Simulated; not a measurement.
This concerns the energy of the reaction as written. Reaction: 24 cell B → cell A. The sign is products less reactants.

Cell A: a sheet of composition Au24, 24 atoms, hexagonal cell of 13.66 Å (161.7 Å²), symmetry P6/mmm within 0.02 Å, 0.0 Å thick under 16 Å of vacuum, in-plane vectors relaxed; planes from bottom to top: Au24, all atoms in one plane; cell B's sheet repeated, with one atom missing (a vacancy); a model cell; spin state with PBE: run without spin, k-point mesh 4×4×1.
```xyz
24
Lattice="13.6636 0.0000 0.0000 -6.8318 11.8330 0.0000 0.0000 0.0000 16.0000" Properties=species:S:1:pos:R:3 pbc="T T T"
Au    -1.3432     2.3265     8.0000
Au    -2.7331     4.7339     8.0000
Au    -4.0987     7.0991     8.0000
Au    -5.4886     9.5065     8.0000
Au     2.6864     0.0000     8.0000
Au     1.3432     2.3265     8.0000
Au     0.0000     4.7114     8.0000
Au    -1.3625     7.1020     8.0000
Au    -2.7516     9.4773     8.0000
Au     5.4663     0.0000     8.0000
Au     4.0802     2.3557     8.0000
Au     2.7331     4.7339     8.0000
Au     1.3625     7.1020     8.0000
Au     0.0000     9.4619     8.0000
Au     8.1973     0.0000     8.0000
Au     6.8318     2.3711     8.0000
Au     5.4693     4.7310     8.0000
Au     4.0987     7.0991     8.0000
Au     2.7516     9.4773     8.0000
Au    10.9772     0.0000     8.0000
Au     9.5833     2.3557     8.0000
Au     8.1943     4.7310     8.0000
Au     6.8318     7.1216     8.0000
Au     5.4886     9.5065     8.0000
```

Cell B: a sheet of composition Au, 1 atom, hexagonal cell of 2.74 Å (6.5 Å²), symmetry P6/mmm within 0.02 Å, 0.0 Å thick under 16 Å of vacuum, in-plane vectors relaxed; planes from bottom to top: Au; a model cell; spin state with PBE: run without spin, k-point mesh 30×30×1.
```
CELL_PARAMETERS angstrom
      2.74130     0.00000     0.00000
     -1.37065     2.37403     0.00000
      0.00000     0.00000    16.00000
ATOMIC_POSITIONS crystal
  Au 0.00000 0.00000 0.50000
```

Computed with an electronic-structure code (plane waves, PAW), the program's default PAW set, cutoff 420 eV, 500 eV for r2SCAN. The structures are at rest with PBE; other levels are single points on them. Neutral cells; Fermi-Dirac smearing of at most 0.10 eV in the solids, energies taken to zero width. The lattices are those relaxed with PBE, so at other levels the solids can be strained, which adds to the spread. Larger cells are relaxed on a coarser mesh till forces fall under 0.03 eV/Å, which some starts already meet. A dispersion term (D3(BJ), or D4 for r2SCAN) was computed beside these levels and is taken off wherever the name lacks it. Nuclei at rest; no vibrational terms. No structure search was made; lower ones may exist. Spin-orbit coupling is left out. The cells' k-point meshes differ in density, and cell A's energy still shifts by tenths of an eV between 3×3×1 and 4×4×1 with PBE, so the first decimal of the reaction energy is unsettled. Cell A has symmetry P6/mmm within 0.02 Å and got no random move, so less symmetric positions, which may lie lower, weren't tried.

**Question.** Predict the value from r2SCAN.

**Answer.** 1.78 eV, for 24 cell B → cell A.

**Question.** What do the other levels give, and how wide is the spread?

**Answer.** 
```csv
Level,value (eV),less r2SCAN
PBE,1.57,-0.21
```

The levels shown span 0.21 eV, from PBE (1.57) to r2SCAN (1.78), on the same meshes. That is no more than the k-point mesh can shift either value, so the gap between the levels is rough.

The program is a code for electronic structure.
